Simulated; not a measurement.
GaN: point defects

The parent structure is a 24-atom supercell of GaN in the wurtzite structure (space group P6_3mc, No. 186; a = 3.183 Å, c = 5.186 Å) at its relaxed geometry.

One neutral defect a cell, atoms relaxed at fixed cell.

Method: PBEsol, PAW, 420 eV (no SOC), earlier PAW set.

```json
[
 {"change": "perfect supercell", "total moment of the cell": "–", "gap of the supercell": "1.88 eV", "largest displacement of a host atom from its site in the perfect cell": "–", "pressure": "0.0 GPa"},
 {"change": "Cu on a Ga site", "total moment of the cell": "1.8 μB", "gap of the supercell": "zero", "largest displacement of a host atom from its site in the perfect cell": "0.04 Å", "pressure": "-0.1 GPa"},
 {"change": "P on a N site, symmetric start", "total moment of the cell": "0.0 μB", "gap of the supercell": "1.42 eV", "largest displacement of a host atom from its site in the perfect cell": "0.29 Å", "pressure": "10.1 GPa"},
 {"change": "H interstitial (started 1.77 Å from the nearest host atom), symmetric start", "total moment of the cell": "1.0 μB", "gap of the supercell": "0.24 eV", "largest displacement of a host atom from its site in the perfect cell": "0.03 Å", "pressure": "1.7 GPa"},
 {"change": "N interstitial (started 1.87 Å from the nearest host atom), symmetric start", "total moment of the cell": "3.0 μB", "gap of the supercell": "0.20 eV", "largest displacement of a host atom from its site in the perfect cell": "0.11 Å", "pressure": "6.2 GPa"},
 {"change": "Ga vacancy, symmetric start", "total moment of the cell": "3.0 μB", "gap of the supercell": "zero", "largest displacement of a host atom from its site in the perfect cell": "0.21 Å", "pressure": "1.7 GPa"}
]
```

Other magnetic orders, which the real material may have, were not ruled out. In so small a cell the defect repeats every few ångströms: this is an ordered compound, not a dilute defect. The mesh was chosen for an insulator and is coarse for the two gapless cases. Defects with a symmetric start began with the host atoms exactly on their perfect sites and may sit on a saddle or in a higher local minimum; the others started slightly shaken. Starting moments died away, wholly or in part, for P on a N site; another magnetic solution may exist. In the magnetic cells with a gap, it may join edges of opposite spin (a spin-flip gap).
